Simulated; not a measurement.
**tetragonal PbTiO3 (0 0 1) on silicon (0 0 1) (film strained to the substrate, faces as cut)**

A periodic stack without vacuum, tetragonal PbTiO3 (0 0 1) on silicon (0 0 1) (film strained to the substrate, faces as cut): substrate slab Si12, film Pb3Ti3O9, surface cells [[1, 0], [1, 1]] and [[0, 1], [-1, 0]], film strained by +0.8 and +0.8 %, faces Si/Si and Ti/O as cut (like faces can put a slab off its formula).

The start was prepared with a machine-learned potential, and the result is one local minimum, with the in-plane cell held and forces under 0.04 eV/Å; the film can end far from its bulk form. PBE is known to stretch tetragonal PbTiO3 far too much along its polar axis: the strained bulk film used for the offsets has c = 4.71 Å at a = 3.87 Å. The strain and offsets hold for such a cell, not for the measured one.

Methods: PBE (plane waves to 420 eV, PAW); HSE06 (plane waves to 420 eV, PAW). Geometries and values that name no level are of the first. No spin–orbit coupling. Its k-point mesh 6×6×1, Fermi–Dirac width 0.05 eV. HSE06 ran on meshes of its own (6×6×6, 4×4×3); its edges and gaps are taken over the mesh and over extra points off it, mostly where PBE has its edges.

| Quantity | Value |
|---|---|
| interface area | 15.0 Å² |
| period | 31.27 Å |
| gaps between the outermost planes at the two interfaces | 2.54 and 1.63 Å |
| O–Si contacts across the interfaces within 1.22 times the sum of covalent radii | 1, mean 1.64 Å |
| Si–Ti contacts across the interfaces within 1.22 times the sum of covalent radii | 1, mean 2.54 Å |
| two interfaces | unlike, so that offsets are their mean |
| Fermi level over the substrate's valence edge (PBE) | +0.32 eV |
| valence offset, film less substrate (PBE) | -1.53 eV |
| conduction offset (PBE) | -0.18 eV |
| valence offset, film less substrate (HSE06 edges on the PBE line-up) | -1.85 eV |
| conduction offset (HSE06 edges on the PBE line-up) | +0.21 eV |
| spin-polarised check at this geometry | falls back to no moment |
| levels of the stack inside the substrate's PBE gap at the listed points (of the film's bands or of the interfaces) | 2 |

```yaml
crystal:
  lattice:
    - [3.86771, 0.00009, -0.03826]
    - [-0.00003, 3.86789, 0.01313]
    - [0.33162, 1.72076, 31.27863]
  atoms:
    - { symbol: Si, position: [0.04907, 0.08617, 0.06390] }
    - { symbol: Si, position: [0.54921, 0.14529, 0.02306] }
    - { symbol: Si, position: [0.54916, 0.54682, 0.15246] }
    - { symbol: Si, position: [0.04930, 0.56549, 0.10852] }
    - { symbol: Si, position: [0.04878, 0.00503, 0.23975] }
    - { symbol: Si, position: [0.54897, 0.02600, 0.19611] }
    - { symbol: Si, position: [0.54850, 0.46382, 0.32704] }
    - { symbol: Si, position: [0.04872, 0.48438, 0.28341] }
    - { symbol: Si, position: [0.04810, 0.92262, 0.41448] }
    - { symbol: Si, position: [0.54835, 0.94318, 0.37071] }
    - { symbol: Si, position: [0.54778, 0.38235, 0.50128] }
    - { symbol: Si, position: [0.04797, 0.40168, 0.45887] }
    - { symbol: Pb, position: [0.04773, 0.81784, 0.64825] }
    - { symbol: Ti, position: [0.54812, 0.34783, 0.58262] }
    - { symbol: O, position: [0.54815, 0.30566, 0.67460] }
    - { symbol: O, position: [0.54805, 0.84069, 0.60004] }
    - { symbol: O, position: [0.04803, 0.34356, 0.59392] }
    - { symbol: Pb, position: [0.04737, 0.74806, 0.79677] }
    - { symbol: Ti, position: [0.54791, 0.27946, 0.73059] }
    - { symbol: O, position: [0.54815, 0.23604, 0.82281] }
    - { symbol: O, position: [0.54810, 0.77217, 0.74601] }
    - { symbol: O, position: [0.04798, 0.27227, 0.74587] }
    - { symbol: Pb, position: [0.04726, 0.67986, 0.94526] }
    - { symbol: Ti, position: [0.54786, 0.20957, 0.87874] }
    - { symbol: O, position: [0.54970, 0.16005, 0.97079] }
    - { symbol: O, position: [0.54904, 0.70190, 0.89430] }
    - { symbol: O, position: [0.04860, 0.20210, 0.89414] }
```
